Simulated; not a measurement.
The starting structures come from a database of crystals and need not be the phases stable at ambient conditions.

**Evanescent states of Li₂S (Fm-3m, anti-fluorite, the ambient phase, 3 atoms a cell, 15.2 Å³ an atom) along the normal of (111)**

The numbers are results of r2SCAN (plane waves, PAW), not measurements.

No gap correction and no spin-orbit coupling.

Energies count from the valence-band top; κ is the least over a 12×12 mesh across the current.

```
E (eV)  κ (1/Å)  where
------  -------  -----
0.10      0.087      Γ
0.28      0.147      Γ
0.47      0.186      Γ
0.67      0.214      Γ
0.85      0.237      Γ
1.04      0.255      Γ
1.24      0.270      Γ
1.43      0.282      Γ
1.61      0.291      Γ
1.80      0.299      Γ
2.00      0.305      Γ
2.19      0.309      Γ
2.38      0.312      Γ
2.56      0.313      Γ
2.75      0.308  off Γ
2.94      0.285  off Γ
3.13      0.258  off Γ
3.33      0.226  off Γ
3.52      0.185  off Γ
3.71      0.128  off Γ
```

Question: How thick must the barrier be to attenuate the transmission by 10^8 when the electrodes' Fermi level lies at 0.28 eV, and what attenuation does that film give at 0.47 eV?

Answer: d = 8 ln 10 / (2 × 0.147) = 62.7 Å. At 0.47 eV it gives 8 × 0.186/0.147 = 10.1 decades.
